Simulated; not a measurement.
Cell of SnS2 on HfO2(111)-slab (SnS2 octahedral (1T); facing atoms over hollows or bridges; layers strained to one cell), with its geometry taken from a PBE+D3(BJ) run:

```xyz
12
Lattice="3.4500 0.0000 0.0000 -1.7250 2.9878 0.0000 0.0000 0.0000 31.2630" Properties=species:S:1:pos:R:3 pbc="T T T"
O      0.0000     0.0000     8.6995
Hf     0.0000     1.9918     9.5734
O      1.7250     0.9959    10.3739
O      0.0000     1.9918    11.8165
Hf     1.7250     0.9959    12.6227
O      0.0000     0.0000    13.4283
O      1.7250     0.9959    14.8677
Hf     0.0000     0.0000    15.6676
O      0.0000     1.9918    16.5327
S      1.7250     0.9959    19.3234
Sn     0.0000     1.9918    20.8767
S      0.0000     0.0000    22.4331
```

These are r2SCAN (plane waves to 500 eV, PAW) values and carry that method's errors. Scalar-relativistic, without spin–orbit coupling. Its k-point mesh 9×9×1, Fermi–Dirac width 0.01 eV. A dipole correction is on.

Question: Give the plane-averaged electrostatic potential energy of an electron along the normal (the smooth PAW potential), about its mean over the cell, from 5 Å under the lowest atom to 5 Å over the highest.

Answer: 
```
z (Å) | V (eV)
    3.778 | ############################## 5.57
    4.038 | ############################## 5.57
    4.299 | ############################## 5.57
    4.559 | ############################## 5.57
    4.820 | ############################## 5.57
    5.080 | ############################## 5.57
    5.341 | ############################## 5.57
    5.601 | ############################## 5.57
    5.862 | ############################## 5.57
    6.122 | ############################## 5.56
    6.383 | ############################## 5.56
    6.643 | ############################## 5.55
    6.904 | ############################## 5.52
    7.164 | ############################## 5.45
    7.425 | ############################## 5.28
    7.816 | ############################ 4.44
    8.076 | ######################### 2.52
    8.337 | ################## -1.82
    8.597 | ########### -6.32
    8.858 | ##### -10.04
    9.118 | ## -11.88
    9.379 | ### -11.52
    9.639 | ## -11.70
    9.900 | # -12.77
   10.160 | ## -12.09
   10.421 | ####### -8.66
   10.682 | ############### -4.09
   10.942 | ##################### -0.03
   11.203 | ###################### 0.48
   11.463 | ################ -3.37
   11.724 | ######## -7.98
   11.984 | ## -11.81
   12.245 |  -13.13
   12.505 | # -12.21
   12.766 | # -12.29
   13.026 |  -13.14
   13.287 | ### -11.53
   13.547 | ######### -7.53
   13.808 | ################ -2.94
   14.068 | ###################### 0.72
   14.329 | #################### -0.43
   14.589 | ############## -4.61
   14.850 | ###### -9.16
   15.110 | # -12.33
   15.371 | # -12.67
   15.762 | ### -11.57
   16.022 | ## -12.02
   16.283 | ### -11.13
   16.543 | ######## -7.92
   16.804 | ############### -3.55
   17.064 | ####################### 1.00
   17.325 | ########################### 3.95
   17.585 | ############################# 4.76
   17.846 | ############################# 4.92
   18.106 | ############################ 4.56
   18.367 | ########################### 3.41
   18.628 | ###################### 0.57
   18.888 | ################ -3.37
   19.149 | ############ -5.60
   19.409 | ########### -6.46
   19.670 | ########### -6.53
   19.930 | ############ -5.89
   20.191 | ############ -5.81
   20.451 | ############# -5.08
   20.712 | ################ -3.29
   20.972 | ################ -2.97
   21.233 | ############## -4.60
   21.493 | ############ -5.74
   21.754 | ############ -5.74
   22.014 | ########### -6.32
   22.275 | ########### -6.53
   22.535 | ############ -5.91
   22.796 | ############## -4.18
   23.056 | #################### -0.54
   23.317 | ########################## 2.88
   23.708 | ############################# 4.81
   23.968 | ############################# 5.25
   24.229 | ############################## 5.43
   24.489 | ############################## 5.51
   24.750 | ############################## 5.54
   25.010 | ############################## 5.56
   25.271 | ############################## 5.56
   25.531 | ############################## 5.56
   25.792 | ############################## 5.56
   26.053 | ############################## 5.57
   26.313 | ############################## 5.57
   26.574 | ############################## 5.57
   26.834 | ############################## 5.57
   27.095 | ############################## 5.57
   27.355 | ############################## 5.57
```
